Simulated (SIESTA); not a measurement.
SIESTA run on Sb2Os (Pnnm, 6 atoms in the cell): self-consistent single point.

Method: GGA PBEsol, numerical atomic orbitals DZP, PseudoDojo PBEsol standard norm-conserving potentials (rewritten from UPF to PSML) (SIESTA).

```
CELL_PARAMETERS angstrom
      5.85378     0.00000     0.00000
      0.00000     6.60102     0.00000
      0.00000     0.00000     3.15890
ATOMIC_POSITIONS crystal
  Os 0.00000 0.00000 0.00000
  Os 0.50000 0.50000 0.50000
  Sb 0.18045 0.35889 0.00000
  Sb 0.81955 0.64111 0.00000
  Sb 0.68045 0.14111 0.50000
  Sb 0.31955 0.85889 0.50000
```

Reference input (self-consistent single point, DFT, GGA PBEsol, numerical atomic orbitals DZP, PseudoDojo PBEsol standard norm-conserving potentials (rewritten from UPF to PSML)): XC.functional = GGA; XC.authors = PBEsol; potentials = PseudoDojo PBEsol standard; PAO.BasisSize = DZP; PAO.EnergyShift = 0.005 Ry; MeshCutoff = 350 Ry; kgrid.MonkhorstPack = 4 3 6; OccupationFunction = FD; ElectronicTemperature = 0.1 eV; MaxSCFIterations = 150; SCF.Mixer.Method = Broyden; SCF.Mixer.Weight = 0.25. This run's input differs from it in these lines:

```diff
@@ -30,3 +30,3 @@
 PAO.EnergyShift              0.005 Ry
-MeshCutoff                   350 Ry
+MeshCutoff                   200 Ry
 %block kgrid.MonkhorstPack
```

Output (repeated stretches shortened):

```
        iscf     Eharris(eV)        E_KS(eV)     FreeEng(eV)     dDmax    Ef(eV) dHmax(eV)
   scf:    1   -15349.208562   -15379.099956   -15379.103030  1.681208 -3.777132  5.409945
   scf:    2   -15380.338280   -15380.333172   -15380.339696  0.103048 -4.167675  1.763073
   scf:    3   -15380.620983   -15380.506302   -15380.512473  0.057792 -4.146049  1.086976
   scf:    4   -15380.685217   -15380.611805   -15380.620681  0.109715 -4.239298  0.041411
   scf:    5   -15380.612695   -15380.612397   -15380.621778  0.004085 -4.239597  0.015948
   scf:    6   -15380.612242   -15380.612324   -15380.621811  0.000864 -4.240134  0.004797
   scf:    7   -15380.612266   -15380.612295   -15380.621817  0.000230 -4.240083  0.003207
   scf:    8   -15380.612246   -15380.612271   -15380.621819  0.000187 -4.240090  0.001264
   scf:    9   -15380.612247   -15380.612259   -15380.621820  0.000087 -4.240077  0.000654
SCF Convergence by DM+H criterion
max |DM_out - DM_in|         :     0.0000874503
max |H_out - H_in|      (eV) :     0.0006542422
SCF cycle converged after 9 iterations

Using DM_out to compute the final energy and forces

siesta: E_KS(eV) =           -15380.6123

siesta: E_KS - E_eggbox =    -15380.6123

siesta: Atomic forces (eV/Ang):
     1    0.000000    0.000000   -0.000000
     2    0.000000   -0.000000   -0.000000
     3   -0.341101   -0.259794    0.000000
     4    0.341101    0.259794    0.000000
     5   -0.341101    0.259794    0.000000
     6    0.341101   -0.259794    0.000000
   Tot   -0.000000    0.000000    0.000000
   Max    0.341101
   Res    0.202123    sqrt( Sum f_i^2 / 3N )
   Max    0.341101    constrained

   [... lines left out ...]
siesta: FreeEng =    -15380.621820
   [... lines left out ...]
siesta:    -0.089437   -0.000000   -0.000000
siesta:    -0.000000   -0.068614    0.000000
siesta:    -0.000000    0.000000   -0.067689

siesta: Cell volume =        122.062608 Ang**3

siesta: Pressure (static):
siesta:                Solid            Molecule  Units
siesta:           0.00081954          0.00082523  Ry/Bohr**3
siesta:           0.07524656          0.07576939  eV/Ang**3
siesta:         120.55827716        121.39593832  kBar
```

The run converged in 9 iterations. Against the reference run the free energy drops by 6.5 meV/atom, the pressure goes from 11.95 to 12.06 GPa, the largest force stays at 0.429 eV/Å and the gap on the mesh stays at 0.588 eV.

The starting cell comes from a database of published, mostly measured structures (it also holds non-ambient and calculated ones), without a prior relaxation at this level. Its lattice was rescaled by a random factor within 2.5 % of one. Spin-orbit coupling is off. Values carry the incompleteness of an atom-centred basis.
